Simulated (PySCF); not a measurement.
PySCF 2.14.0, B3LYP/def2-svp, df: Al(Me)(OH)(OSiMe3) ([CH3][Al]([OH])[O][Si](C)(C)C), 21 atoms. The geometry is a generated start, not checked to be a minimum at this level.

- task = energy
- method = b3lyp
- basis = def2-svp
- two-electron scheme = density fitting
- mol.max_memory = 3000 MB
- mf.max_cycle = 100
- mf.diis_space = 8 (default)
- mf.conv_tol = 1e-09 (default)
- mf.grids.level = 3 (default)
- basis functions = 185
- grid points = 250504

```xyz
21

Al    -0.4915     2.0139     0.8492
C      0.6418     3.3787    -0.0530
H      1.7005     3.2075     0.1358
H      0.3930     4.3825     0.2850
H      0.5075     3.3380    -1.1322
O     -1.6173     2.4504     1.9647
H     -2.2446     2.6840     2.6316
O     -0.2597     0.4044     0.4150
Si     0.0033    -1.1039    -0.1628
C      0.2003    -2.3090     1.3020
C     -1.5025    -1.5809    -1.2319
C      1.5998    -1.0515    -1.2054
H      0.4522    -3.3052     0.9545
H     -0.7156    -2.3832     1.8796
H      0.9877    -1.9885     1.9774
H     -2.4135    -1.5872    -0.6399
H     -1.3849    -2.5678    -1.6724
H     -1.6479    -0.8695    -2.0406
H      2.4355    -0.6834    -0.6179
H      1.4887    -0.3940    -2.0625
H      1.8671    -2.0354    -1.5762
```

With the defaults (mf.DIIS = CDIIS, mf.diis = true, mf.diis_damp = 0, mf.level_shift = 0, newton = off, mf.init_guess = minao) it converges in 13 Fock builds. One run each on 2 threads, 1 BLAS thread, with these changes:
- mf.diis = false
- mf.diis_damp = 0.3
- mf.level_shift = 0.3 Hartree
- mf.level_shift = 1 Hartree
- mf.init_guess = huckel
- mf.init_guess = sap
- mf.DIIS = EDIIS
- newton = Hessian by the SCF's own integrals
- mf.DIIS = ADIIS

Question: Which of these changes keep the SCF from converging, or lead it to another solution?

Answer: No convergence: mf.DIIS = EDIIS; mf.diis = false (the run ends without SCF convergence in 100 cycles). The rest reach the solution of the defaults.

```json
[
 {"setting": "mf.diis_damp = 0.3", "Fock builds": "12", "end": "same solution"},
 {"setting": "the defaults", "Fock builds": "13", "end": "same solution"},
 {"setting": "mf.init_guess = sap", "Fock builds": "14", "end": "same solution"},
 {"setting": "mf.level_shift = 0.3 Hartree", "Fock builds": "16", "end": "same solution"},
 {"setting": "mf.init_guess = huckel", "Fock builds": "16", "end": "same solution"},
 {"setting": "mf.DIIS = ADIIS", "Fock builds": "16", "end": "same solution"},
 {"setting": "newton = Hessian by the SCF's own integrals", "Fock builds": "33", "end": "same solution"},
 {"setting": "mf.level_shift = 1 Hartree", "Fock builds": "35", "end": "same solution"},
 {"setting": "mf.DIIS = EDIIS", "Fock builds": "101", "end": "no convergence"},
 {"setting": "mf.diis = false", "Fock builds": "101", "end": "no convergence"}
]
```

Under newton the count holds the products with the orbital Hessian.
